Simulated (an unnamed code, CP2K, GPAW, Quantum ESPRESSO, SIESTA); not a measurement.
Code comparison for a (001) slab of AlCo (cut from a parent of space group no. 221; 6 atoms in the cell)

Self-consistent single point.

```xyz
6
Lattice="2.7749 0.0000 0.0000 0.0000 2.7749 0.0000 0.0000 0.0000 23.0485" Properties=species:S:1:pos:R:3 pbc="T T T"
Al     0.0000     0.0000     9.4097
Al     0.0000     0.0000    12.2291
Al     0.0000     0.0000    15.0485
Co     1.3874     1.3874     8.0000
Co     1.3874     1.3874    10.8194
Co     1.3874     1.3874    13.6388
```

All programs got the same cell, k-point mesh and kind of occupations (in the unnamed code's words: kpoints.mp_grid.grid = 12 12 1; scf.occupations.method = gaussian; scf.occupations.width = 0.136 eV); potentials, basis and cutoffs are each program's usual ones.

```
code                                                                                                                                model  largest force (eV/Å)  k-points       cutoff
----------------  -----------------------------------------------------------------------------------------------------------------------  --------------------  --------  -----------
SIESTA            GGA PBE, numerical atomic orbitals TZP, PseudoDojo PBE standard norm-conserving potentials (rewritten from UPF to PSML)                 0.991        79  grid 300 Ry
unnamed                                                                                                            PBE, default PAW files                 0.923        28      default
CP2K                                                              PBE, GPW, DZVP-MOLOPT-SR-GTH basis, GTH-PBE potentials (GTH_POTENTIALS)                 0.889        74  grid 600 Ry
GPAW                                                                                         PBE, GPAW PAW datasets PBE (gpaw-data 1.0.1)                 0.923        28       800 eV
Quantum ESPRESSO                                                                          PBE, PSlibrary ultrasoft (PBE) pseudopotentials                 0.919        28        50 Ry
```

Size of the force on each atom (eV/Å): Sizes of forces hide their directions.

```
code                Al1    Al2    Al3    Co4    Co5    Co6
----------------  -----  -----  -----  -----  -----  -----
SIESTA            0.991  0.390  0.315  0.330  0.128  0.604
unnamed           0.923  0.345  0.314  0.128  0.142  0.684
CP2K              0.889  0.339  0.342  0.195  0.145  0.546
GPAW              0.923  0.344  0.386  0.049  0.142  0.689
Quantum ESPRESSO  0.919  0.347  0.336  0.111  0.140  0.679
```

The spread over the programs that give each value: largest force within 0.102 eV/Å.

The starting cell comes from a database of computed structures (which also holds hypothetical and non-ambient phases and stackings), without a prior relaxation at this level. The slab is cut from that crystal, and its faces are unrelaxed. Its lattice was rescaled in the plane by a random factor within 2.5 % of one. On the unnamed code's run: Spin polarisation is off. The two faces of this cut differ, and no dipole correction was used.

### Question
Why do the programs differ, and what cannot be compared?

### Answer
Differences of this kind can come from the potentials, where these differ, and from what each basis and cutoff leave unconverged. The valence holds different numbers of electrons (SIESTA 60, the unnamed code 60, CP2K 60, GPAW 36, Quantum ESPRESSO 36). The zero of total energies and Fermi levels follows the potentials and each program's conventions, so they are not compared here. SIESTA and CP2K use small atom-centred bases, whose incompleteness enters pressures, forces and empty levels differently from a plane-wave cutoff. The programs reduce the same mesh by symmetry to different extents, which changes the work and not the result. In the force vectors, SIESTA (by 0.219) and CP2K (by 0.138) lie more than 0.08 eV/Å from the median of the plane-wave programs.

Left out of this page: ABINIT (stopped by limits of time or memory); FLEUR (not drawn, or without a comparable value).

Keys are those of the unnamed code.
